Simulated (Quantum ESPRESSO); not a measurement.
Convergence series on a (001) slab of Mg3Sb2 (cut from a parent of space group no. 164; 5 atoms in the cell)

```
CELL_PARAMETERS angstrom
      4.57252     0.00000     0.00000
     -2.28626     3.95992     0.00000
      0.00000     0.00000    19.31220
ATOMIC_POSITIONS crystal
  Mg 0.97322 0.98229 0.50382
  Mg 0.35658 0.67241 0.63386
  Mg 0.70888 0.37209 0.36677
  Sb 0.32331 0.64423 0.41319
  Sb 0.63800 0.32898 0.58236
```

Computed with PBE, GBRV 1.5 ultrasoft (PBE) pseudopotentials (plane waves; Quantum ESPRESSO).

The starting cell comes from a database of computed structures (which also holds hypothetical and non-ambient phases and stackings), without a prior relaxation at this level. The slab is cut from that crystal, and its faces are unrelaxed. Its atoms were displaced at random. In the base run, forces exceed 1 eV/Å. Without a gap this mesh is coarse (it stands for a supercell whose shortest in-plane vector is 18 Å).

Held fixed: ecutwfc = 40 Ry; occupations = smearing; smearing = fermi-dirac; degauss = 0.0036749 Ry; potentials = {Mg: mg_pbe_v1.4.uspp.F.UPF, Sb: sb_pbe_v1.4.uspp.F.UPF}; K_POINTS = automatic 4 4 1 0 0 0; conv_thr = 1e-10 Ry; mixing_beta = 0.4.

ΔF is the free energy per atom less that of the last row (480 Ry).

```
ecutrho  ΔF (meV/atom)  largest force (eV/Å)  iterations
-------  -------------  --------------------  ----------
80 Ry           -371.1                 1.130          15
120 Ry            -8.0                 1.035          14
160 Ry            0.00                 1.053          14
200 Ry           -0.02                 1.052          14
240 Ry           -0.30                 1.052          14
320 Ry           -0.08                 1.052          14
400 Ry           -0.05                 1.053          14
480 Ry            0.00                 1.053          14
```

Energy within 5 meV/atom of the last row: from ecutrho = 160 Ry on; the one before it is off by 8.0 meV/atom.

Largest force within 0.005 eV/Å of the last row: from ecutrho = 160 Ry on; the one before it is off by 0.017 eV/Å. The value it settles on is 1.053 eV/Å at this level of theory and with the other settings as held.
